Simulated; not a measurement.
# BeS under a change: tensor shear ε_xy = +1.43 %

The parent structure is BeS in the zinc blende structure (space group F-43m, No. 216; a = 4.8761 Å). Axes: x, y, z lie along the cube axes.

Now apply this change: a pure shear with ε_xy = ε_yx = 0.0143, atoms relaxed at fixed cell.

Computed with Kohn–Sham DFT with the PBE functional, run with PAW and 420 eV plane waves, no spin-orbit coupling. Settings: 12×12×12 k-points, 0.05 eV Fermi–Dirac smearing.

```csv
quantity,base,changed,shift
volume per atom,14.49 Å³,14.49 Å³,0.00 Å³
space group,F-43m (No. 216),Imm2 (No. 44),–
shortest interatomic distance,2.111 Å,2.100 Å,-0.0118 Å
energy relative to the base (free energy F),0 meV/atom,+3.0 meV/atom,+3.0 meV/atom
"pressure (mean of the normal stresses, compression positive)",0.0 kbar,0.4 kbar,+0.46 kbar
band gap,3.15 eV,3.01 eV,-0.132 eV
gap character,–,"indirect, Γ → X",–
"valence-band top at Γ (three highest levels, from the VBM)","0.00, 0.00, 0.00 eV","0.00, -0.11, -0.20 eV",–
"stress (xx, yy, zz, yz, xz, xy; compression positive)",–,"(0.07, 0.07, -0.01, 0.00, 0.00, -2.36) GPa",–
```

Final structure:

```
BeS
1.0
    0.03486     2.43806     2.43806
    2.43806     0.03486     2.43806
    2.47292     2.47292     0.00000
Be S
1 1
Direct
  0.00145   0.00145   0.99855
  0.24855   0.24855   0.25145
```

The cells carry an imposed strain or load. Whether these cells are dynamically stable was not tested. k-point labels follow each cell's own Brillouin zone.
